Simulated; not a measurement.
Base system: Cd in the hcp (Mg type) structure (space group P6_3/mmc, No. 194; a = 2.9458 Å, c = 5.6030 Å).

Now apply this change: In takes the place of Cd on all its sites; the structure is relaxed again.

Levels (PAW): PBEsol (420 eV, no spin-orbit coupling); r2SCAN (500 eV, no spin-orbit coupling).

The geometry is relaxed with PBEsol.

```
Property          Result
---------------  -------
PBEsol pressure  0.0 GPa
```

Problem. How does going to r2SCAN change the pressure?

Solution. The pressure goes from zero to 1.2 GPa.

The other levels were not relaxed again; they use the same geometry. Swap products start from the parent's structure and symmetry; they can be hypothetical, and stability was not tested.
